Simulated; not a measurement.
Input:

Host crystal: zinc-blende GaP, with a band gap (PBE, scalar-relativistic without spin-orbit coupling).

End structure of H on the 1x1 (110) surface of zinc-blende GaP (cut with top plane Ga + P), one in a 2x1 cell, started at the site 'hollow P':

```xyz
21
Lattice="7.7885 0.0000 0.0000 0.0000 5.5073 0.0000 0.0000 0.0000 27.0000" Properties=species:S:1:pos:R:3 pbc="T T T"
Ga     1.9471     3.0361    10.0247
Ga     5.8413     3.0361    10.0247
P      0.0000     4.1816     9.4060
P      3.8942     4.1816     9.4060
Ga     0.0000    -0.1252    11.4860
Ga     3.8942    -0.1252    11.4860
P      1.9471     1.2562    11.5550
P      5.8413     1.2562    11.5550
Ga     1.9550     2.6493    13.5085
Ga     5.8334     2.6493    13.5085
P      0.0000     4.0389    13.5026
P      3.8942     4.0381    13.5061
Ga     0.0000    -0.0767    15.4334
Ga     3.8942    -0.2062    15.5260
P      1.9807     1.2500    15.4668
P      5.8078     1.2500    15.4668
Ga     2.1084     2.8367    17.1918
Ga     5.6800     2.8367    17.1918
P      0.0000     3.9241    17.3318
P      3.8942     4.2309    17.6939
H      0.0000     4.7915    18.4624
```

Slab: 21 atoms, 8.2 Å thick at the start under the adsorbate (thin: gaps and levels are the slab's own); k 3x4x1, smearing 0.01 eV, dipole-corrected; single point; on the structure that PBE left under its start's symmetry; spin-polarised, ending with about 1.0 μB a cell, a value that depends on the mesh; orders that need a larger cell were not tried, no spin-orbit, no U, no dispersion correction. The slab shows no gap over 0.04 eV on its mesh. The program's check for a lower electronic state was not made. At the end it is bonded to P. In PBE it is, or lies within 0.03 eV of, the lowest of the starts that converged; the order may differ at this level.

A negative adsorption energy means that the adsorbate is more stable on the surface than in its reference.

Estimate the change of the step from the bottom to the top vacuum level, against the clean slab that r2SCAN, at the PBE geometry and the start's symmetry returns for this input.

-0.51 eV

Estimate the adsorption energy against ½ H2(g) at the same level that r2SCAN, at the PBE geometry and the start's symmetry returns for this input.

0.62 eV

Predict the work function of the top face from r2SCAN, at the PBE geometry and the start's symmetry.

3.70 eV
